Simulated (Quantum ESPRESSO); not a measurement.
Worked example: self-consistent single point of Hf (P1, 4 atoms in the cell) in Quantum ESPRESSO.

Level of theory: PBE, GBRV 1.5 ultrasoft (PBE) pseudopotentials (plane waves; Quantum ESPRESSO 7.5).

```
Hf
1.0
    3.18216     0.00000     0.00000
   -1.59108     2.75583     0.00000
    0.00000     0.00000    10.23863
Hf
4
Cartesian
  0.02576   0.01017  -0.00663
 -0.01237  -0.02638   5.10022
 -0.02220   1.83721   2.57998
  1.59989   0.93483   7.68439
```

Reference input (self-consistent single point, DFT, PBE, plane waves, GBRV 1.5 ultrasoft (PBE) pseudopotentials): ecutwfc = 40 Ry; ecutrho = 320 Ry; occupations = smearing; smearing = gaussian; degauss = 0.019992 Ry; potentials = {Hf: hf_pbe_v1.uspp.F.UPF}; K_POINTS = automatic 8 8 2 0 0 0; conv_thr = 1e-10 Ry; mixing_beta = 0.3. This run's input differs from it in these lines:

```diff
@@ -12,4 +12,4 @@
   ntyp = 1
-  ecutwfc = 40
-  ecutrho = 320
+  ecutwfc = 28
+  ecutrho = 224
   occupations = 'smearing'
```

Output, abridged:

```
     Self-consistent Calculation

     iteration #  1     ecut=    28.00 Ry     beta= 0.30

     negative rho (up, down):  4.713E-01 0.000E+00

     total energy              =    -637.07191505 Ry
     estimated scf accuracy    <       9.26561338 Ry

     iteration #  2     ecut=    28.00 Ry     beta= 0.30

     negative rho (up, down):  4.264E-01 0.000E+00

     total energy              =    -635.14736183 Ry
     estimated scf accuracy    <       3.09787461 Ry

     iteration #  3     ecut=    28.00 Ry     beta= 0.30

     negative rho (up, down):  4.270E-01 0.000E+00

     total energy              =    -635.69660265 Ry
     estimated scf accuracy    <       2.96946002 Ry

   [... 11 blocks of this kind left out ...]

     iteration # 15     ecut=    28.00 Ry     beta= 0.30

     negative rho (up, down):  4.336E-01 0.000E+00

     total energy              =    -635.83018076 Ry
     estimated scf accuracy    <          6.7E-10 Ry

     iteration # 16     ecut=    28.00 Ry     beta= 0.30

     negative rho (up, down):  4.336E-01 0.000E+00
     End of self-consistent calculation

     the Fermi energy is    14.5729 ev

!    total energy              =    -635.83018076 Ry
     estimated scf accuracy    <          9.7E-11 Ry
     smearing contrib. (-TS)   =      -0.01360819 Ry
     internal energy E=F+TS    =    -635.81657257 Ry

     convergence has been achieved in  16 iterations

     negative rho (up, down):  4.336E-01 0.000E+00

     Forces acting on atoms (cartesian axes, Ry/au):

     atom    1 type  1   force =    -0.00175023    0.00011284    0.00089184
     atom    2 type  1   force =     0.00003784    0.00200137    0.00429028
     atom    3 type  1   force =     0.00160402   -0.00073948   -0.00474782
     atom    4 type  1   force =     0.00010838   -0.00137474   -0.00043431

     Total force =     0.007351     Total SCF correction =     0.000052

     negative rho (up, down):  4.336E-01 0.000E+00
          total   stress  (Ry/bohr**3)                   (kbar)     P=       13.57
   0.00011231  -0.00000909  -0.00000118           16.52       -1.34       -0.17
  -0.00000909   0.00012081   0.00000101           -1.34       17.77        0.15
  -0.00000118   0.00000101   0.00004366           -0.17        0.15        6.42

   JOB DONE.
```

The run converged in 16 iterations. Against the reference run the free energy rises by 56.1 meV/atom, the pressure goes from 0.62 to 1.36 GPa and the largest force hardly changes (0.131 to 0.130 eV/Å).

The starting cell was generated: these elements placed on a structure prototype, without a prior relaxation; it need not be a known phase or ordering of this composition. Its atoms were displaced at random from the sites of space group no. 194. At the lowered cutoff the pressure carries the error of an incomplete plane-wave basis.

Cost on one core of a shared machine: roughly 3 min.
